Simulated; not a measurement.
**AlN, point defects**

The reference is a 32-atom supercell of AlN in the wurtzite structure (space group P6_3mc, No. 186; a = 3.114 Å, c = 4.984 Å) at its relaxed geometry.

One neutral defect a cell, atoms relaxed at fixed cell.

All numbers come from plane-wave PAW DFT at the PBEsol level (unnamed code 420 eV), no spin-orbit coupling.

```csv
case,largest displacement of a host atom from its site in the perfect cell,total moment of the cell,pressure,gap of the supercell
perfect supercell,–,–,0.0 GPa,4.09 eV
Al on a N site (antisite),0.67 Å,0.8 μB,10.8 GPa,(withheld)
B on a Al site,(withheld),0.0 μB,-6.0 GPa,3.83 eV
Al vacancy,0.22 Å,3.0 μB,2.1 GPa,0.13 eV
```

Question: Some entries are withheld; estimate them.

Answer: 
- Al on a N site (antisite), gap of the supercell: zero
- B on a Al site, largest displacement of a host atom from its site in the perfect cell: 0.23 Å

The magnetic state is the one reached from the starting moments; with one defect a cell, the moments of its periodic copies are held parallel. Perfect AlN is non-magnetic. In so small a cell the defect repeats every few ångströms: this is an ordered compound, not a dilute defect. The mesh was chosen for an insulator and is coarse for the gapless case. The starting moment died away for B on a Al site, as expected: B has as many valence electrons as Al, which leaves the shells closed.
